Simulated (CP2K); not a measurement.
Short convergence ladders for BiTe (Fm-3m, 2 atoms in the cell)

```
CELL_PARAMETERS angstrom
      4.57788     0.00000     0.00000
      2.28894     3.96456     0.00000
      2.28894     1.32152     3.73782
ATOMIC_POSITIONS crystal
  Bi 0.00000 0.00000 0.00000
  Te 0.50000 0.50000 0.50000
```

Base method: LDA (Pade form), GPW, DZVP-MOLOPT-SR-GTH basis, GTH-PADE potentials (GTH_POTENTIALS) (CP2K 2026.2).

Base settings: CUTOFF = 400 Ry; REL_CUTOFF = 50 Ry; SMEAR/METHOD = FERMI_DIRAC; ELECTRONIC_TEMPERATURE = 1160.45 K; KPOINTS/SCHEME = MONKHORST-PACK 4 4 4; GAMMA_CENTERED = T; XC_FUNCTIONAL = PADE; Bi/BASIS_SET = DZVP-MOLOPT-SR-GTH; Bi/POTENTIAL = GTH-PADE-q5; Te/BASIS_SET = DZVP-MOLOPT-SR-GTH.

**The k-point mesh at a smearing width of 0.02 eV**

In this ladder: ELECTRONIC_TEMPERATURE = 232.09 K. Moved along: GAMMA_CENTERED.

Only quantities that move along the ladder and can be compared are tabulated.

```tsv
KPOINTS/SCHEME	free energy less the last step's (meV/atom)	pressure (GPa)
MONKHORST-PACK 3 3 3	89.75	-1.49
MONKHORST-PACK 4 4 4	-16.22	-2.76
MONKHORST-PACK 5 5 5	-0.46	-2.41
MONKHORST-PACK 6 6 6	5.60	-2.19
MONKHORST-PACK 7 7 7	12.80	-2.24
MONKHORST-PACK 8 8 8	-4.36	-2.49
MONKHORST-PACK 10 10 10	0.50	-2.30
MONKHORST-PACK 12 12 12	-1.27	-2.40
MONKHORST-PACK 14 14 14	0.00	-2.35
```

Coarsest KPOINTS/SCHEME that holds the pressure within 0.5 GPa of the last step, with all finer ones: MONKHORST-PACK 4 4 4; the step before is off by 0.85 GPa.

Coarsest KPOINTS/SCHEME that holds the free energy within 5 meV/atom of the last step, with all finer ones: MONKHORST-PACK 8 8 8; the step before is off by 13 meV/atom.

**The width of Fermi-Dirac smearing**

In this ladder: KPOINTS/SCHEME = MONKHORST-PACK 7 7 7; GAMMA_CENTERED = default.

Narrow widths need finer meshes than wide ones, so the last steps can hold mesh noise.

Only quantities that move along the ladder and can be compared are tabulated; pressure and forces are left out, as mesh noise rules them at narrow widths.

| ELECTRONIC_TEMPERATURE | free energy less the last step's (meV/atom) | energy extrapolated to zero width less the last step's (meV/atom) |
|---|---|---|
| 11604.5 K | -920.59 | 2.19 |
| 5802.26 K | -205.56 | -18.27 |
| 3481.36 K | -53.16 | -8.06 |
| 2320.9 K | 0.00 | 0.00 |

Widest ELECTRONIC_TEMPERATURE that holds the energy extrapolated to zero width within 2 meV/atom: not settled: the last two steps still differ by 8.1 meV/atom, over half the tolerance, so the ladder does not show it.

Widest ELECTRONIC_TEMPERATURE that holds the free energy within 5 meV/atom: not settled: the last two steps still differ by 53 meV/atom, over half the tolerance, so the ladder does not show it.

The extrapolation to zero width removes most of the smearing's effect on the energy.

**The width of cold smearing**

In this ladder: SMEAR/METHOD = MARZARI_VANDERBILT; ELECTRONIC_TEMPERATURE = default; KPOINTS/SCHEME = MONKHORST-PACK 7 7 7; GAMMA_CENTERED = default.

Narrow widths need finer meshes than wide ones, so the last steps can hold mesh noise.

Only quantities that move along the ladder and can be compared are tabulated; pressure and forces are left out, as mesh noise rules them at narrow widths.

```csv
SIGMA,free energy less the last step's (meV/atom)
1 eV,-45.24
0.5 eV,-12.83
0.3 eV,-6.74
0.2 eV,-4.67
0.1 eV,-1.19
0.05 eV,0.00
```

Widest SIGMA that holds the free energy within 2 meV/atom: not settled: the last two steps still differ by 1.2 meV/atom, over half the tolerance, so the ladder does not show it.

On the base run: the starting cell comes from a database of computed structures (which also holds hypothetical and non-ambient phases and stackings), without a prior relaxation at this level. Its lattice was rescaled by up to half a per cent. Values carry the incompleteness of an atom-centred basis. Without a gap this mesh is coarse (it stands for a supercell whose shortest vector is 18 Å).

Left out of this page: 3 runs of the series outside the window shown, repeating another row's setting, or not comparable.
